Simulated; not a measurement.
Start of a relaxation of SnSe2 on SnSe2 (SnSe2 octahedral (1T)):

```
CELL_PARAMETERS angstrom
      3.82388     0.00000     0.00000
     -1.91194     3.31158     0.00000
      0.00000     0.00000    27.46000
ATOMIC_POSITIONS crystal
  Se 0.66667 0.33333 0.32775
  Sn 0.00000 0.00000 0.38565
  Se 0.33333 0.66667 0.44355
  Se 0.33333 0.66667 0.55645
  Sn 0.00000 0.00000 0.61435
  Se 0.66667 0.33333 0.67225
```

Calculation: PBE+D3(BJ) (plane waves to 420 eV, PAW). Spin–orbit coupling is left out. Its k-point mesh 9×9×1, Fermi–Dirac width 0.01 eV. A dipole correction is on.

Held fixed: the whole cell; free forces relaxed under 0.012 eV/Å.

Question: What does it relax into, and how much energy is released?

Answer: The energy falls by 0.151 eV, and the end has space group P-6m2, which the start had and the run cannot lower; the largest move of an atom within the cell is 0.343 Å (Se6).

```
CELL_PARAMETERS angstrom
      3.82388     0.00000     0.00000
     -1.91194     3.31158     0.00000
      0.00000     0.00000    27.46000
ATOMIC_POSITIONS crystal
  Se 0.66667 0.33333 0.31526
  Sn 0.00000 0.00000 0.37357
  Se 0.33333 0.66667 0.43185
  Se 0.33333 0.66667 0.56815
  Sn 0.00000 0.00000 0.62643
  Se 0.66667 0.33333 0.68474
```
